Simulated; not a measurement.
Be interstitial in zinc-blende InP

Computed with PBE, PAW (plane waves to 420 eV). A 2×2×2 supercell of 64 sites was used; the energies come from a 2×2×2 shifted sampling of its zone. Site at the start: void with 4In nearest. Finite-size correction: monopole term and site-potential alignment. Dielectric constants: PBE linear response of the host. Host gap at this level: 0.44 eV. Finite-size and sampling errors can reach tenths of an eV here. The semilocal functional narrows the gap, so deep levels can fall outside it. Spin–orbit coupling is left out, which matters for these heavy elements. Each state is the lowest found from its start.

Formation energies E_f are given with the Fermi level at the valence-band maximum. Chemical conditions: In-rich (Δμ(Be) = -0.080 eV, bounded by BeP2 (C2/c); only phases computed here count, gases as isolated molecules at 0 K); P-rich (Δμ(Be) = -1.05 eV, bounded by BeP2 (C2/c); only phases computed here count, gases as isolated molecules at 0 K). Reference phases: Be: hcp Be.

The name describes the start; the neighbours show where the atoms ended.

Charges from +2 to 0 were run; one beyond them could lie lower near a band edge.

```json
[
 {"charge": "+2", "moment (μB)": "not spin-polarised", "largest move off a lattice site (Å)": "0.21", "neighbours of the last Be atom of the defect at the end (Å)": "P 2.24, P 2.24, P 2.24, In 2.87, In 2.87, In 2.87, P 3.32", "image correction with alignment (eV)": "0.50", "E_f, In-rich (eV)": "0.71", "E_f, P-rich (eV)": "1.68"},
 {"charge": "+1†", "moment (μB)": "fractional", "largest move off a lattice site (Å)": "0.21", "neighbours of the last Be atom of the defect at the end (Å)": "P 2.25, P 2.25, P 2.25, In 2.90, In 2.90, In 2.90, P 3.16", "image correction with alignment (eV)": "0.17", "E_f, In-rich (eV)": "–", "E_f, P-rich (eV)": "–"},
 {"charge": "0†", "moment (μB)": "not spin-polarised", "largest move off a lattice site (Å)": "0.21", "neighbours of the last Be atom of the defect at the end (Å)": "P 2.37, P 2.38, P 2.38, P 2.38", "image correction with alignment (eV)": "0.00", "E_f, In-rich (eV)": "–", "E_f, P-rich (eV)": "–"}
]
```

† Not settled in this cell, so no level or formation energy is given (carriers spread over the conduction band fill it artificially high in a small cell): charge +1: fractional moment, carriers not clearly localised, level within 0.1 eV of a band edge or past it; charge 0: carriers not clearly localised, level within 0.1 eV of a band edge or past it.

No other site or start that was run ended lower by more than 0.1 eV.
